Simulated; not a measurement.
Structures of equal composition on the (100) surface of rock-salt TaC: Zr on all Ta sites of the second plane; Zr on all Ta sites of the top plane. The slabs share one bottom face, and each structure is named by its start. These are constructed structures in small cells; real faces may alloy, dewet or reconstruct in larger ones, and not all known structures of the face are among them. Slabs of about 11 Å with all that they carry, Fermi-Dirac smearing of 0.1 eV. Bottom of the slabs: a bare face, its two planes held. Relaxed from the named starts with such symmetry as they have, on meshes of like density; energies extrapolated to zero smearing; no spin-orbit coupling, no U. Spin-polarised runs, if any, are marked in brackets, and their order is one that fits the cell; the others ran without spin.

Host crystal: rock-salt TaC, a metal or without a clear band gap (PBE).

These are r2SCAN, at the PBE geometry (plane waves to 500 eV, PAW) values and carry that method's errors.

Question: Order them by energy per 1x1 cell (lowest first) at the level r2SCAN, at the PBE geometry.

Answer: Zr on all Ta sites of the second plane (0.000 eV), Zr on all Ta sites of the top plane (0.024 eV)
